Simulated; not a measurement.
Zn_Ga in beta Ga2O3 (start: the Ga(2) site; 120-site cell, 2×2×2 shifted sampling). Calculation: PBE, PAW (plane waves to 420 eV). Total energies of the localised charge states, counted from that of charge 0, and their image corrections (point charge with alignment); the host's valence-band maximum lies at 7.561 eV on the cells' energy zero and its gap is 2.01 eV.

```
charge         moment (μB)  E − E(first) (eV)  correction (eV)
------  ------------------  -----------------  ---------------
0                      1.0              0.000            0.000
−1      not spin-polarised              7.644            0.169
```

### Question
Derive the transition levels above the valence-band maximum and say which of them are thermodynamic.

### Answer
A level is the Fermi energy at which two charges have equal formation energy: ε(q/q′) = [E(q′) + corr(q′) − E(q) − corr(q)] / (q − q′) − E_VBM.
ε(0/−1) = [(7.644 + 0.169) − (0.000 + 0.000)] / 1 − 7.561 = 0.25 eV
Thermodynamic levels at least 0.1 eV inside the gap: (0/−1) at 0.25 eV. They hold to tenths of an eV in this cell. Charges with a result: +1, 0, −1. Others weren't obtained, and one of them could lie lower, also by skipping a charge. At charge +1 the carrier sat in host band states, shallow at most. Flagged in the runs: a host whose relaxation on this sampling wasn't shown to rest.
